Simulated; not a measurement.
**Lu: element substitutions**

The reference is Lu in the hcp (Mg type) structure (space group P6_3/mmc, No. 194).

```
Lu
1.0
    3.44514     0.00000     0.00000
   -1.72257     2.98358     0.00000
    0.00000     0.00000     5.34885
Lu
2
Cartesian
  0.00000   1.98905   4.01164
  1.72257   0.99453   1.33721
```

Each row replaces one element on all its sites; cell and atoms are relaxed.

Computed with PBEsol (PAW, scalar-relativistic without spin-orbit coupling).

```tsv
case	c/a ratio	volume per atom
base	1.553	27.49 Å³
Lu → Hf	1.583	21.61 Å³
Lu → Li	1.624	20.21 Å³
Lu → Na	1.634	36.38 Å³
```

Stability against distortions was not tested. The final runs are not spin-polarised. This is not the structure that Li has at room temperature and ambient pressure. This is not the structure that Na has at room temperature and ambient pressure.
